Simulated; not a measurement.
**Monolayer 1T PtS2**

The numbers are results of HSE06, at the PBE geometry (plane waves to 420 eV, PAW), not measurements.

Model: 3-atom slab, 6x6x1 mesh, Fermi-Dirac 0.025 eV, dipole correction, single point; on the structure that PBE left under its start's symmetry; no spin, no spin-orbit, no U.

gap of the slab on its k-mesh: 2.88 eV
highest filled level below the top vacuum level: 7.04 eV
cost: around 50 core-seconds (rough)
